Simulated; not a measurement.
Data:

```
AlZnInO4
1.0
    1.62594     0.93874     8.52911
   -1.62594     0.93874     8.52911
    0.00000    -1.87747     8.52911
In Al Zn O
1 1 1 4
Direct
  0.99573   0.99573   0.99573
  0.21278   0.21278   0.21278
  0.78163   0.78163   0.78163
  0.13914   0.13914   0.13914
  0.87949   0.87949   0.87949
  0.28616   0.28616   0.28616
  0.70508   0.70508   0.70508
```

A single point on hypothetical R3m AlZnInO4 with a change (pressure 0.7 GPa), its geometry relaxed with PBEsol.

Computed with PBEsol, with spin-orbit coupling. Settings: 12×12×12 k-points, 0.05 eV Fermi–Dirac smearing.

Question: What is the computed smallest direct gap?

Answer: 1.80 eV.

Question: What width of the top valence band does the calculation give?

Answer: 0.51 eV.

Question: What gap character does the calculation give?

Answer: Indirect, T → Γ.

Single points use the geometry relaxed with PBEsol. Load acts through the strain it causes; cell and atoms are relaxed under it. Stability against distortions was not tested. The cell was made from AlZnInO4 (space group R3m, No. 160; a hypothetical phase, not in the database extracts checked) by this change: pressure 0.7 GPa.
